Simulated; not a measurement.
**K2PdBr4 (P4/mmm, No. 123, 7 atoms in the cell; start mp-27138)**

These are PBEsol (PAW) values and carry that method's errors.

Numerical settings: plane-wave cutoff 500 eV, 6×6×10 k mesh (along the axes of the cell as run), Fermi–Dirac smearing 0.05 eV, scalar-relativistic PAW data made under PBE.

Cell (relaxed at this level):

```cif
data_Br4K2Pd
_chemical_formula_sum 'K2 Pd1 Br4'
_space_group_name_H-M_alt 'P 1'
_space_group_IT_number 1
_cell_length_a 7.34053
_cell_length_b 7.34053
_cell_length_c 4.29627
_cell_angle_alpha 90.000
_cell_angle_beta 90.000
_cell_angle_gamma 90.000
loop_
_space_group_symop_operation_xyz
  'x, y, z'
loop_
_atom_site_label
_atom_site_type_symbol
_atom_site_fract_x
_atom_site_fract_y
_atom_site_fract_z
_atom_site_occupancy
K1 K 0.00000 0.50000 0.50000 1
K2 K 0.50000 0.00000 0.50000 1
Pd1 Pd 0.00000 0.00000 0.00000 1
Br1 Br 0.76571 0.76571 0.00000 1
Br2 Br 0.23429 0.23429 0.00000 1
Br3 Br 0.23429 0.76571 0.00000 1
Br4 Br 0.76571 0.23429 0.00000 1
```

| Quantity | Value |
|---|---|
| band gap | 1.18 eV (on the SCF k mesh) |

Note: the relaxation could not lower the start's symmetry, so the cell can be a saddle point above a distorted one.

Spin–orbit coupling is not included.

Static lattice: no zero-point or thermal effects.

Computing time: very roughly 2.8 core-minutes.

A start named mp-… is a Materials Project structure, which need not be a measured phase.
